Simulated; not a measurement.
Start of a relaxation of fcc Al (1 1 1) on B12P2 (0 0 1) (film strained to the substrate, started from cuts of the bulks and a machine-learned relaxation; slabs B72P12 and Al16, which can lie off the formulas), prepared with a machine-learned potential:

```
CELL_PARAMETERS angstrom
      5.99358     0.00000     0.00248
      2.99679     5.19059     0.01598
     -1.48460     1.82500    32.98375
ATOMIC_POSITIONS crystal
  B  0.97943 0.21352 0.31770
  B  0.51570 0.02906 0.05693
  B  0.97956 0.74745 0.31753
  B  0.51415 0.50234 0.05756
  B  0.44536 0.74745 0.31764
  B  0.04259 0.50091 0.05731
  B  0.86882 0.39564 0.22953
  B  0.62399 0.84809 0.14513
  B  0.86852 0.70875 0.22967
  B  0.62445 0.53425 0.14516
  B  0.55542 0.70876 0.22952
  B  0.93786 0.53411 0.14515
  P  0.80782 0.56415 0.33255
  P  0.68369 0.68383 0.04104
  B  0.20908 0.64832 0.07678
  B  0.89790 0.31497 0.17744
  B  0.20925 0.17792 0.07590
  B  0.89754 0.78113 0.17754
  B  0.67953 0.17966 0.07632
  B  0.43171 0.78080 0.17738
  B  0.25305 0.68122 0.34984
  B  0.00829 0.13258 0.26560
  B  0.25301 0.99430 0.34998
  B  0.00827 0.81950 0.26542
  B  0.93997 0.99429 0.34989
  B  0.32151 0.81911 0.26553
  P  0.03900 0.99651 0.09148
  P  0.06914 0.96465 0.16254
  B  0.59531 0.92805 0.19731
  B  0.28152 0.60014 0.29770
  B  0.59560 0.46193 0.19721
  B  0.28172 0.06602 0.29790
  B  0.06139 0.46239 0.19736
  B  0.81573 0.06602 0.29774
  B  0.48485 0.11067 0.10894
  B  0.24474 0.55409 0.02599
  B  0.48510 0.42445 0.10949
  B  0.24804 0.26053 0.02612
  B  0.17040 0.42489 0.10920
  B  0.53817 0.26118 0.02612
  P  0.42402 0.27847 0.21220
  P  0.45325 0.24940 0.28285
  B  0.13903 0.08462 0.67841
  B  0.66699 0.88685 0.41810
  B  0.14004 0.61200 0.67880
  B  0.66694 0.35276 0.41805
  B  0.61182 0.61255 0.67813
  B  0.20119 0.35272 0.41812
  B  0.02625 0.25901 0.59062
  B  0.77994 0.70713 0.50614
  B  0.02658 0.57273 0.59064
  B  0.77977 0.39395 0.50615
  B  0.71275 0.57267 0.59053
  B  0.09290 0.39408 0.50615
  P  0.97067 0.43021 0.69473
  P  0.83868 0.53623 0.40321
  B  0.36509 0.50060 0.43790
  B  0.05399 0.17628 0.53844
  B  0.36512 0.03477 0.43796
  B  0.05410 0.64208 0.53845
  B  0.83103 0.03471 0.43787
  B  0.58802 0.64220 0.53839
  B  0.40958 0.56329 0.70969
  B  0.16632 0.99823 0.62650
  B  0.40940 0.85618 0.70937
  B  0.16660 0.68377 0.62677
  B  0.11845 0.85474 0.70988
  B  0.48088 0.68388 0.62629
  P  0.19347 0.85118 0.45282
  P  0.22547 0.82573 0.52350
  B  0.75243 0.79022 0.55829
  B  0.44474 0.46324 0.65935
  B  0.75214 0.32442 0.55826
  B  0.44394 0.93365 0.65890
  B  0.21807 0.32447 0.55830
  B  0.97384 0.93317 0.65985
  B  0.63906 0.96948 0.47020
  B  0.39319 0.41834 0.38580
  B  0.63919 0.28268 0.47017
  B  0.39317 0.10524 0.38581
  B  0.32612 0.28247 0.47022
  B  0.70634 0.10518 0.38576
  P  0.58075 0.14085 0.57316
  P  0.61466 0.11574 0.64422
  Al 0.53813 0.91564 0.76462
  Al 0.99450 0.91529 0.76783
  Al 0.54135 0.37006 0.76590
  Al 0.02785 0.39598 0.76947
  Al 0.23955 0.53520 0.83189
  Al 0.71086 0.53703 0.83239
  Al 0.24204 0.01501 0.83216
  Al 0.72300 0.00523 0.83733
  Al 0.93380 0.15885 0.89720
  Al 0.42917 0.15786 0.90336
  Al 0.95712 0.63319 0.90220
  Al 0.42901 0.64119 0.90403
  Al 0.64807 0.76139 0.96658
  Al 0.13644 0.77283 0.97102
  Al 0.67733 0.23264 0.96940
  Al 0.12857 0.23555 0.96838
```

Method: PBE (plane waves to 420 eV, PAW). Scalar-relativistic, without spin–orbit coupling; the runs are not spin-polarised. Its k-point mesh 5×5×1, Fermi–Dirac width 0.05 eV.

Held fixed: cell quantities a, b, gamma; free forces relaxed under 0.04 eV/Å.

What does it relax into, and how much energy is released?

The energy falls by 0.835 eV, and the end has space group P-1.

```
CELL_PARAMETERS angstrom
      5.99358     0.00001     0.00103
      2.99677     5.19019     0.06741
     -1.49256     2.15616    33.01565
ATOMIC_POSITIONS crystal
  B  0.97994 0.22603 0.31816
  B  0.49694 0.06253 0.05860
  B  0.97995 0.75998 0.31818
  B  0.49689 0.53510 0.05846
  B  0.44602 0.75997 0.31817
  B  0.02438 0.53495 0.05862
  B  0.86279 0.41661 0.23038
  B  0.61202 0.87645 0.14598
  B  0.86281 0.72994 0.23039
  B  0.61203 0.56289 0.14596
  B  0.54940 0.72995 0.23037
  B  0.92558 0.56289 0.14601
  P  0.80970 0.57427 0.33371
  P  0.66435 0.71948 0.04153
  B  0.19284 0.68080 0.07846
  B  0.88768 0.34088 0.17800
  B  0.19298 0.21113 0.07855
  B  0.88767 0.80680 0.17801
  B  0.66252 0.21117 0.07841
  B  0.42176 0.80678 0.17798
  B  0.25565 0.69054 0.35015
  B  0.00476 0.15031 0.26577
  B  0.25568 0.00400 0.35014
  B  0.00475 0.83678 0.26579
  B  0.94216 0.00399 0.35013
  B  0.31830 0.83678 0.26579
  P  0.02403 0.02645 0.09446
  P  0.05803 0.99246 0.16263
  B  0.58708 0.95212 0.19839
  B  0.28050 0.61477 0.29777
  B  0.58715 0.48601 0.19838
  B  0.28050 0.08080 0.29775
  B  0.05325 0.48597 0.19841
  B  0.81443 0.08081 0.29775
  B  0.47025 0.14239 0.11043
  B  0.22526 0.58926 0.02754
  B  0.47025 0.45662 0.11038
  B  0.22541 0.29412 0.02765
  B  0.15604 0.45659 0.11045
  B  0.52029 0.29432 0.02751
  P  0.41692 0.30032 0.21396
  P  0.45075 0.26654 0.28222
  B  0.15618 0.05217 0.67709
  B  0.67327 0.88883 0.41752
  B  0.15631 0.57950 0.67721
  B  0.67329 0.35488 0.41750
  B  0.62878 0.57973 0.67706
  B  0.20721 0.35487 0.41751
  B  0.04115 0.23832 0.58970
  B  0.79045 0.69821 0.50529
  B  0.04117 0.55187 0.58971
  B  0.79042 0.38487 0.50529
  B  0.72760 0.55185 0.58967
  B  0.10382 0.38488 0.50530
  P  0.98880 0.39522 0.69416
  P  0.84353 0.54060 0.40197
  B  0.37274 0.50005 0.43791
  B  0.06609 0.16274 0.53728
  B  0.37271 0.03404 0.43793
  B  0.06612 0.62881 0.53730
  B  0.83881 0.03403 0.43792
  B  0.59999 0.62880 0.53727
  B  0.42795 0.52526 0.70814
  B  0.18293 0.97231 0.62525
  B  0.42772 0.82048 0.70802
  B  0.18294 0.65809 0.62530
  B  0.13287 0.82018 0.70817
  B  0.49713 0.65813 0.62523
  P  0.20249 0.84828 0.45346
  P  0.23631 0.81454 0.52172
  B  0.76555 0.77385 0.55768
  B  0.46034 0.43392 0.65722
  B  0.76551 0.30798 0.55766
  B  0.46017 0.90359 0.65711
  B  0.23145 0.30800 0.55770
  B  0.99065 0.90350 0.65727
  B  0.64847 0.96456 0.46991
  B  0.39756 0.42432 0.38553
  B  0.64850 0.27807 0.46988
  B  0.39754 0.11086 0.38555
  B  0.33494 0.27806 0.46989
  B  0.71107 0.11085 0.38554
  P  0.59518 0.12227 0.57305
  P  0.62914 0.08831 0.64122
  Al 0.53678 0.87064 0.76777
  Al 0.00589 0.86875 0.76853
  Al 0.53793 0.33781 0.76850
  Al 0.02823 0.36054 0.76788
  Al 0.22882 0.49445 0.83374
  Al 0.72770 0.49571 0.83319
  Al 0.22935 0.99414 0.83315
  Al 0.72556 0.98919 0.83630
  Al 0.92760 0.12575 0.89936
  Al 0.42365 0.12068 0.90248
  Al 0.92555 0.61937 0.90252
  Al 0.42431 0.62041 0.90197
  Al 0.62489 0.75429 0.96781
  Al 0.11550 0.77687 0.96721
  Al 0.64741 0.24557 0.96712
  Al 0.11625 0.24431 0.96787
```
